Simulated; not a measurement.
The starting structures come from a database of crystals and need not be the phases stable at ambient conditions.

 Where the default PAW files enter, the runs use the earlier of the program's two default sets.

## Evanescent states of SiOs (P2_13, not sure to be the ambient phase, 8 atoms a cell, 13.5 Å³ an atom) along the normal of (111)

The numbers are results of r2SCAN (plane waves, PAW), not measurements.

The gap is the functional's own. No spin-orbit coupling.

Energies count from the valence-band top; κ is the least over a 6×6 mesh across the current.

```json
[
 {"E (eV)": "0.03", "κ (1/Å)": "0.073", "where": "off Γ"},
 {"E (eV)": "0.07", "κ (1/Å)": "0.122", "where": "off Γ"},
 {"E (eV)": "0.12", "κ (1/Å)": "0.149", "where": "off Γ"},
 {"E (eV)": "0.17", "κ (1/Å)": "___", "where": "off Γ"},
 {"E (eV)": "0.23", "κ (1/Å)": "___", "where": "off Γ"},
 {"E (eV)": "0.28", "κ (1/Å)": "___", "where": "off Γ"},
 {"E (eV)": "0.33", "κ (1/Å)": "___", "where": "off Γ"},
 {"E (eV)": "0.38", "κ (1/Å)": "___", "where": "off Γ"},
 {"E (eV)": "0.42", "κ (1/Å)": "___", "where": "off Γ"},
 {"E (eV)": "0.47", "κ (1/Å)": "___", "where": "off Γ"},
 {"E (eV)": "0.53", "κ (1/Å)": "0.144", "where": "off Γ"},
 {"E (eV)": "0.57", "κ (1/Å)": "0.117", "where": "off Γ"},
 {"E (eV)": "0.62", "κ (1/Å)": "0.044", "where": "off Γ"}
]
```

**Question.** Fill in the missing entries.

**Answer.** 
- 0.17, κ (1/Å): 0.168
- 0.23, κ (1/Å): 0.183
- 0.28, κ (1/Å): 0.196
- 0.33, κ (1/Å): 0.197
- 0.38, κ (1/Å): 0.188
- 0.42, κ (1/Å): 0.177
- 0.47, κ (1/Å): 0.163
